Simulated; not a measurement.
Consider the strain energy of Mg, cell A over cell B. The value is E(A) − E(B), in meV per atom.

A: Mg (hcp, P6₃/mmc), 2 atoms in the cell, strained: lattice held at the given values, k-point mesh 17×17×8 on the run's own vectors.
```yaml
crystal:
  lattice:
    - [3.06939, 0.00000, 0.00000]
    - [-1.53470, 2.65817, 0.00000]
    - [0.00000, 0.00000, 5.69679]
  atoms:
    - { symbol: Mg, position: [0.33333, 0.66667, 0.25000] }
    - { symbol: Mg, position: [0.66667, 0.33333, 0.75000] }
```

B: Mg (hcp, P6₃/mmc), 2 atoms in the cell, k-point mesh 24×24×12 on the run's own vectors.
```
CELL_PARAMETERS angstrom
      3.19448     0.00000     0.00000
     -1.59724     2.76650     0.00000
      0.00000     0.00000     5.19782
ATOMIC_POSITIONS crystal
  Mg 0.33333 0.66667 0.25000
  Mg 0.66667 0.33333 0.75000
```

Computed with an electronic-structure code (plane waves, PAW), its PAW set soft_1, cutoff 420 eV, 500 eV for r2SCAN. The structures are at rest with PBE, within the held lattices; other levels are single points on them. Neutral cells; Fermi-Dirac smearing of at most 0.10 eV in the solids, energies taken to zero width. The lattices are those relaxed with PBE or held as stated, so at other levels the solids can be strained, which adds to the spread. A dispersion term (D3(BJ), or D4 for r2SCAN) was computed beside these levels and is taken off wherever the name lacks it. No zero-point or thermal terms. No phonons were computed, so the higher form may be unstable once its symmetry is let go.

Question: What value does r2SCAN give?

Answer: 48 meV/atom for A less B, so Mg (hcp, P6₃/mmc) (B) lies lower.

Question: How does the value move with the functional?

Answer: 
| Method | value (meV/atom) | less r2SCAN |
|---|---|---|
| PBE | 39 | -9 |

The levels span 9 meV/atom, from PBE (39) to r2SCAN (48).

The program is an electronic-structure code.
